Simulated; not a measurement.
Model: MgO(100), 3x3 primitive surface cells, 3 layers, lowest layer fixed; cell 8.9 x 8.9 Å; two cation sites carry OH and two anion sites H; about 7 Å thick over the host's atoms, 18 atoms held. Level of theory: PBE-D3(BJ) (plane waves to 420 eV, PAW). Sampling: 1x1x1 k points. The slab states were run without spin polarisation. No spin-orbit coupling. A thicker slab, a larger cell or a denser mesh can move such energies by a tenth of an eV or more. Energies are static: no zero-point or thermal part. Each state was relaxed from one prepared geometry.

One HfCl4 a cell is brought to MgO(100) with two OH and two H. Relaxed result near the molecule:

| atom | x (Å) | y (Å) | z (Å) |
|---|---|---|---|
| O(7) | 1.383 | 4.415 | 5.545 |
| O(19) | 4.474 | 1.426 | 5.240 |
| Mg(24) | 2.894 | 2.634 | 5.596 |
| O(25) | 5.709 | 3.020 | 7.551 |
| O(26) | 2.968 | 2.988 | 3.181 |
| Mg(27) | 4.472 | 4.446 | 3.053 |
| Mg(30) | 2.929 | 6.271 | 5.524 |
| O(31) | 4.483 | 7.481 | 5.231 |
| O(32) | 2.972 | 5.922 | 3.196 |
| Mg(42) | 6.115 | 2.782 | 5.598 |
| O(43) | 7.469 | 4.458 | 5.270 |
| O(44) | 5.949 | 2.975 | 3.148 |
| Mg(48) | 6.120 | 6.112 | 5.471 |
| O(50) | 5.947 | 5.935 | 3.169 |
| O(54) | 2.987 | 2.822 | 7.606 |
| H(55) | 2.205 | 2.750 | 8.178 |
| O(56) | 2.861 | 5.671 | 7.447 |
| H(57) | 2.314 | 6.035 | 8.164 |
| H(58) | 1.715 | 4.605 | 6.467 |
| H(59) | 6.289 | 2.737 | 8.276 |
| Hf(a0) | 4.255 | 4.265 | 8.482 |
| Cl(a1) | 2.428 | 4.554 | 10.095 |
| Cl(a2) | 5.878 | 6.190 | 7.981 |
| Cl(a3) | 4.416 | 4.447 | 5.528 |
| Cl(a4) | 5.549 | 3.665 | 10.413 |

Task: What is the energy change on arrival against the free HfCl4 and the slab before, and how much of it is dispersion?

Result: -0.99 eV (negative: bound); the D3 term gives -0.96 eV of it. Bonds to the surface: Mg(24)-Cl(a3) 2.37 Å, O(25)-Hf(a0) 2.13 Å, Mg(27)-Cl(a3) 2.48 Å, Mg(30)-Cl(a3) 2.35 Å, Mg(42)-Cl(a3) 2.38 Å, Mg(48)-Cl(a2) 2.52 Å, Mg(48)-Cl(a3) 2.38 Å, O(54)-Hf(a0) 2.11 Å, O(56)-Hf(a0) 2.23 Å. This is not intact HfCl4 held by dispersion: Cl(a3) has left Hf and sits in the surface layer at an anion site, while O(25) stands above the surface as an OH bound to Hf. The small part without D3 is the net of bonds broken and formed.
